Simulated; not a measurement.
# In2HgTe4: energy against strain

In2HgTe4 (I-4, 34.406 Å³/atom and stress up to 0.01 GPa in the relaxed cell, c along z) under a strain ε along c (axis z), the other axes held. PBEsol in a plane-wave DFT program (PAW, default set), 420 eV, 8×8×8 Γ-centred mesh, Fermi-Dirac smearing 0.05 eV; ions are relaxed, or left where forces stay under 0.02 eV/Å, within the symmetry of each cell.

Here s stands for strain and y for E less E0.

```
strain (%)  E less E0 (meV/atom)
----------  --------------------
-2.25                          ?
-1.50                       0.93
-0.75                       0.22
0.00                        0.00
0.75                        0.25
1.50                        0.97
```

### Question
Using a parabola, estimate the missing y at s = -2.25 from the other rows, showing the fit.

### Answer
Least squares gives y = -0.002 + 0.0147·s + 0.4229·s². Residuals (row less fit): 0.003, -0.005, 0.002, 0.003, -0.002; standard error 0.005 (degrees of freedom: 2). Twice the quadratic coefficient over the volume, 2 × 0.4229 meV × 10⁴ × 0.1602 / 34.406 Å³, is the elastic constant C33 = 39.4 ± 0.2 GPa (± standard error of the fit, which holds the terms cut off). At the withheld row, y = -0.002 + 0.0147 × (-2.25) + 0.4229 × (-2.25)² = 2.106 meV/atom. The calculation gives 2.14 meV/atom, 0.034 meV/atom above the prediction (1.6 % of the range of y in the table). The row lies outside the fitted rows, so this is an extrapolation. The scatter of the fitted rows lies at the last printed digit.

A polynomial of degree 3 through the 7 other runs of the series gives 2.14 there, so most of the miss is curvature that the fit leaves out. The start is a measured cell from the literature; how it stands against other phases or cation orders wasn't checked. Spin-orbit coupling is left out, which can shift these values for the heavy elements here. Rows are the converged runs of the series near zero and its far end; series whose fitted rows scatter by over a few per cent of the range, as at a crossing or softening among them, aren't shown in this form, nor equations of state whose B0' disagrees with the runs' pressures. Most that stay on the fit to the last digits aren't either.
